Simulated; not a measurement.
Take TaC in the rock salt structure (space group Fm-3m, No. 225; relaxed with 0.1 eV smearing) as the base.

```xyz
2
Lattice="0.0000 2.2379 2.2379 2.2379 0.0000 2.2379 2.2379 2.2379 0.0000" Properties=species:S:1:pos:R:3 pbc="T T T"
C      0.0000     0.0000     0.0000
Ta     2.2379     2.2379     2.2379
```

Cartesian axes are those of the cell as printed.

Method: PBE, spin-orbit coupling left out.

One change was made to it. Results:

```csv
quantity,base,after
shortest interatomic distance,2.238 Å,2.148 Å
out-of-plane strain,–,+2.81 %
```

Question: Which of these changes matches the shifts?
(A) biaxial strain −4.02 %, plane normal [110]
(B) isotropic strain +1.74 %
(C) biaxial strain −3.51 %, plane normal [001]
(D) 5 GPa uniaxial tension along z
(E) biaxial strain +4.61 %, plane normal [111]

Answer: A, biaxial strain −4.02 %, plane normal [110]. For comparison, the out-of-plane strain in the other runs: biaxial strain −3.51 %, plane normal [001] gives +1.28 %; biaxial strain +4.61 %, plane normal [111] gives -3.18 %.

Relaxations keep the symmetry that start and load share; stability was not tested. So far from ambient conditions the real material may have changed phase.
